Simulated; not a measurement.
Start from Os in the hcp (Mg type) structure (space group P6_3/mmc, No. 194; a = 2.7543 Å, c = 4.3475 Å; relaxed with 0.1 eV smearing). Axes: x lies along a and z along c of the hexagonal cell.

(Cell as relaxed with PBE.)

Levels (PAW, earlier PAW set): PBE (420 eV, no spin-orbit coupling); r2SCAN (500 eV, spin-orbit coupling left out).

Each level relaxes its own structure.

```json
[
 {"base": "volume per atom", "PBE": "14.28 Å³", "r2SCAN": "14.03 Å³"},
 {"base": "lattice parameter a", "PBE": "2.754 Å", "r2SCAN": "2.738 Å"},
 {"base": "band gap", "PBE": "zero", "r2SCAN": "zero"}
]
```

The change: a pure shear with ε_xy = ε_yx = -0.0333; the atoms relax in the strained cell.

```csv
quantity,PBE,r2SCAN
"stress (xx, yy, zz, yz, xz, xy; compression positive)","(1.3, 3.6, 0.2, 0.0, 0.0, 16.8) GPa",___
energy relative to the base (free energy F),+50 meV/atom,___
shortest interatomic distance,2.675 Å,___
band gap,zero,___
```

Q: Predict the r2SCAN column.

A: 
- stress (xx, yy, zz, yz, xz, xy; compression positive), r2SCAN: (1.4, 3.8, 0.2, 0.0, 0.0, 18.0) GPa
- energy relative to the base (free energy F), r2SCAN: +53 meV/atom
- shortest interatomic distance, r2SCAN: 2.659 Å
- band gap, r2SCAN: zero

PBE's energy relative to the base lies 2.6 meV/atom below r2SCAN's; PBE's shortest interatomic distance lies 0.016 Å above r2SCAN's (0.6 %); the two agree on the band gap. Neither level is exact; r2SCAN is the comparison here, not a measurement.

Stability against distortions was not tested. The final runs are not spin-polarised.
